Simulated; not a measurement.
Consider a periodic stack without vacuum, rhombohedral Sb (0 0 1) on zinc-blende GaSb (1 1 1) (film strained to the substrate, faces as cut): substrate slab Ga4Sb4, film Sb6, surface cells [[0, -1], [1, -1]] and [[0, 1], [-1, 0]], film strained by +0.4 and +0.4 %, faces Sb/Ga and Sb/Sb as cut (like faces can put a slab off its formula). Its start:

```
Ga2Sb5
1.0
    4.39298     0.00000     0.04232
    2.19649     3.80443    -0.03497
    0.27351    -0.43184    25.99451
Ga Sb
4 10
Direct
  0.65531   0.66725   0.14030
  0.97253   0.00606   0.27926
  0.23022   0.39069   0.41678
  0.43632   0.87499   0.55323
  0.62367   0.71143   0.03804
  0.98158   0.00842   0.17626
  0.29724   0.34736   0.31387
  0.55133   0.73441   0.45216
  0.10177   0.17154   0.96469
  0.60389   0.18000   0.88735
  0.66077   0.24915   0.67353
  0.09568   0.55189   0.59247
  0.07344   0.61594   0.81419
  0.30327   0.94735   0.73656
```

The start was prepared with a machine-learned potential, and the result is one local minimum, with the in-plane cell held and forces under 0.04 eV/Å; the film can end far from its bulk form.

Calculation: PBE (plane waves to 420 eV, PAW). Spin–orbit coupling is left out; the runs are not spin-polarised. PBE gives bulk GaSb no gap, though it is a semiconductor, so the field in this thin slab need not be that of a real contact. Its k-point mesh 8×8×1, Fermi–Dirac width 0.05 eV.

Q: Predict the relaxed interface.

A: 
- interface area = 16.7 Å²
- period = 25.75 Å
- gaps between the outermost planes at the two interfaces = 0.99 and 1.49 Å
- Ga–Sb contacts across the interfaces within 1.22 times the sum of covalent radii = 3, mean 2.72 Å
- Sb–Sb contacts across the interfaces within 1.22 times the sum of covalent radii = 3, mean 2.94 Å
- slope of the electrons' mean potential energy in the substrate, along +c = +5.3 MV/cm × e
